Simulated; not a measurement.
**Input and output of a self-consistent single point for ZrO2 (P2_1/c, 12 atoms in the cell) (unnamed code)**

Method: PBE, PAW files (plane waves; the unnamed code).

Input:

Unnamed-code input:
```yaml
crystal:
  lattice:
    - [5.097296, 0.000000, 0.000000]
    - [0.000000, 5.170601, 0.000000]
    - [-0.864252, 0.000000, 5.199739]
  atoms:
    - { symbol: Zr, position_ang: [3.005757, 4.952660, 4.109874] }
    - { symbol: Zr, position_ang: [1.227287, 0.217941, 1.089865] }
    - { symbol: Zr, position_ang: [0.795161, 2.367360, 3.689735] }
    - { symbol: Zr, position_ang: [3.437883, 2.803241, 1.510004] }
    - { symbol: O, position_ang: [-0.376498, 0.859819, 4.387696] }
    - { symbol: O, position_ang: [4.609542, 4.310782, 0.812043] }
    - { symbol: O, position_ang: [4.177416, 3.445120, 3.411913] }
    - { symbol: O, position_ang: [0.055628, 1.725481, 1.787826] }
    - { symbol: O, position_ang: [2.788586, 1.331016, 0.111274] }
    - { symbol: O, position_ang: [1.444458, 3.839585, 5.088465] }
    - { symbol: O, position_ang: [1.876584, 3.916317, 2.488595] }
    - { symbol: O, position_ang: [2.356460, 1.254284, 2.711144] }
kpoints:
  mp_grid:
    grid: [3, 3, 3]
hamiltonian:
  xc: pbe
  pseudopotentials:
    paw: { folder: ./paw }
    kind: paw
scf:
  occupations:
    method: fixed
output:
  forces: true
  eigenvalues: true
  stress: true
```

Output (repeated stretches shortened):

```
WARN basis.ecutwfc = 420 eV, the default
WARN dft: RAYON_NUM_THREADS=1 ignored (pool sized by the plan → 1); use --threads N
Pseudopotentials: kind: paw
Pseudopotential: Zr, paw, valence charge 12
Pseudopotential: O, paw, valence charge 6
Crystal: 12 atoms, lattice volume = 137.045 Å³
Basis set: ecut = 420 eV, 2681 PW (Γ), exchange–correlation on 72×72×72 points (8 copies of the dense FFT grid, shifted against one another)
Bands: 60, of which v1, the nominal top of the filled ones, is band 48 counted from 1 (47 counted from 0)
Symmetry: 4 space group operations
Space group: P21/c (ITA 14), of the structure as read, at distance tolerance 5.2e-5 Å
k-points: 10 of 27
Initial density: superposition of atomic densities (chi_scale 0.1, normalization cell, long waves kept (reshape's long-wave potential 0.02 eV rms))
Initial wavefunctions: pseudopotential atomic-orbital guess
Eigensolver: davidson
Functional: x = pbe(κ = 0.804, μ = 0.2195149727645171), c = pbe(β = 0.06672455060314922)
SCF iter   1: F=—  HF=-21296.651417 eV  |F-HF|=—  |Δ(HF+E_count)|=         —  Δρ=5.98e-2  dr2=4.87e0  ethr=3.10e-3  ⟨swp⟩=3.8  Hψ=2011  notcnv=0  defer=83
all-band conjugate gradients solve this SCF's bands
preconditioner: auto → Resta (q_TF=auto, 2.571 Å⁻¹)
SCF iter   2: F=—  HF=-21296.116125 eV  |F-HF|=—  |Δ(HF+E_count)|=   5.35e-1  Δρ=3.38e-2  dr2=1.31e0  ethr=3.10e-3  ⟨swp⟩=2.0  Hψ=961  notcnv=0  defer=91
SCF iter   3: F=—  HF=-21296.061845 eV  |F-HF|=—  |Δ(HF+E_count)|=   5.43e-2  Δρ=1.56e-2  dr2=4.12e-1  ethr=1.37e-3  ⟨swp⟩=2.0  Hψ=821  notcnv=0  defer=91
SCF iter   4: F=—  HF=-21296.020719 eV  |F-HF|=—  |Δ(HF+E_count)|=   4.11e-2  Δρ=3.66e-3  dr2=1.56e-2  ethr=4.29e-4  ⟨swp⟩=2.0  Hψ=960  notcnv=0  defer=100
SCF iter   5: F=—  HF=-21296.034575 eV  |F-HF|=—  |Δ(HF+E_count)|=   1.39e-2  Δρ=2.40e-3  dr2=6.50e-3  ethr=1.63e-5  ⟨swp⟩=2.9  Hψ=918  notcnv=0  defer=100
SCF iter   6: F=—  HF=-21296.033943 eV  |F-HF|=—  |Δ(HF+E_count)|=   6.32e-4  Δρ=5.42e-4  dr2=3.66e-4  ethr=6.78e-6  ⟨swp⟩=2.0  Hψ=895  notcnv=0  defer=100
SCF iter   7: F=—  HF=-21296.034415 eV  |F-HF|=—  |Δ(HF+E_count)|=   4.72e-4  Δρ=1.15e-4  dr2=1.66e-5  ethr=3.81e-7  ⟨swp⟩=2.2  Hψ=903  notcnv=0  defer=99
SCF iter   8: F=—  HF=-21296.034417 eV  |F-HF|=—  |Δ(HF+E_count)|=   2.15e-6  Δρ=2.36e-5  dr2=7.51e-7  ethr=1.73e-8  ⟨swp⟩=2.0  Hψ=1035  notcnv=0  defer=49
SCF iter   9: F=-21296.034418 eV  HF=-21296.034418 eV  |F-HF|=1.29e-8  |Δ(HF+E_count)|=   1.25e-6  Δρ=5.09e-6  dr2=3.24e-8  ethr=1.04e-10  ⟨swp⟩=14.3  Hψ=3214  notcnv=0
SCF 1 converged in 9 iterations: F = -21296.034418 eV  dr2 = 3.24e-8
SCF converged after 9 iterations
Free energy (F): -21296.034418 eV
Harris-Foulkes:  -21296.034418 eV  (|F-HF|=1.29e-8)
Internal energy: -21296.034418 eV  (E = F + TS)
E sigma→0 (E₀):  -21296.034418 eV
Fermi energy:    10.832870 eV
--- Per-component energies (eV) ---
  E_band       = -328.176299
  E_kinetic    = 2634.278696
  E_local      = -4892.071695  (includes V_loc(G=0)·N_el)
  E_nonlocal   = 707.180869
  E_hartree    = 1711.297069
  E_xc         = -1202.886193
  E_vxc        = -1476.950145  (∫ρ·V_xc dr)
  E_paw        = -13156.521269  (= ΣΔE_a)
  E_vpaw       = -723.216785  (= ΣTr[D̂ρ^β])
  E_aug_tail   = 0.006127  (compensation charges beyond the density's cutoff)
  E_ewald      = -7097.318023
  E_smearing   = -0.000000  (= −TS)
  E_closure    = 0.000000  (closes the sum)
  Σ components = -21296.034418   (vs F -21296.034418, Δ=0.00e0)
--- Forces (eV/Å), atoms counted from 1 ---
  atom   1  Zr    -0.20639519     0.04214617    -0.11737326
  atom   2  Zr     0.20639519    -0.04214617     0.11737326
  atom   3  Zr     0.20639519     0.04214617     0.11737326
  atom   4  Zr    -0.20639519    -0.04214617    -0.11737326
  atom   5  O     -0.04310605    -0.00047040    -0.11594882
  atom   6  O      0.04310605     0.00047040     0.11594882
  atom   7  O      0.04310605    -0.00047040     0.11594882
  atom   8  O     -0.04310605     0.00047040    -0.11594882
  atom   9  O      0.15554484    -0.01156442    -0.02727977
  atom  10  O     -0.15554484     0.01156442     0.02727977
  atom  11  O     -0.15554484    -0.01156442     0.02727977
  atom  12  O      0.15554484     0.01156442    -0.02727977
  max |Σ_I F_I| component: 1.73e-17 eV/Å
--- Stress (GPa, compression-positive) ---
       11.964626       0.000000       0.566854
        0.000000      12.001242       0.000000
        0.566854       0.000000      11.364989
  P = ⅓ Tr σ = 11.7770 GPa (117.770 kbar)
  The stress holds the Pulay correction. Without it, at fixed plane waves, as pw.x and ABINIT print it: P = 11.3851 GPa
--- Band table (eV; the first three rows and the last of 10) ---
  k-point 0: bands = ["-36.5079", "-36.4359", "-36.4273", "-36.4256", "-15.2605", "-15.1943", "-15.1867", "-14.8041", "-14.7038", "-14.6432", "-14.5729", "-14.5363", "-14.4943", "-14.4595", "-14.4135", "-14.3236", "-6.8354", "-5.8392", "-5.6432", [...]
  k-point 1: bands = ["-36.4893", "-36.4522", "-36.4277", "-36.4276", "-15.1534", "-15.0902", "-15.0198", "-14.9034", "-14.8716", "-14.6359", "-14.5627", "-14.5531", "-14.5135", "-14.4816", "-14.4469", "-14.4371", "-6.3889", "-5.7166", "-5.6144", [...]
  k-point 2: bands = ["-36.4923", "-36.4587", "-36.4237", "-36.4220", "-15.1517", "-15.1084", "-15.0256", "-14.8345", "-14.8024", "-14.6830", "-14.6514", "-14.6019", "-14.5437", "-14.5116", "-14.4197", "-14.3471", "-6.3600", "-5.7123", "-5.5407", [...]
  k-point 9: bands = ["-36.4748", "-36.4549", "-36.4352", "-36.4315", "-15.2169", "-15.1613", "-15.1178", "-14.9879", "-14.7432", "-14.6239", "-14.5707", "-14.5356", "-14.4889", "-14.4443", "-14.4095", "-14.3603", "-6.2384", "-5.9108", "-5.7246", [...]
```

The run converged in 9 iterations.

The starting cell comes from a database of computed structures (which also holds hypothetical and non-ambient phases and stackings), without a prior relaxation at this level. Its lattice was rescaled by a random factor within 2.5 % of one. With a pressure of about 12 GPa the cell is away from its equilibrium volume at this level. The unnamed code's pressure includes its estimate of the finite-basis (Pulay) stress.
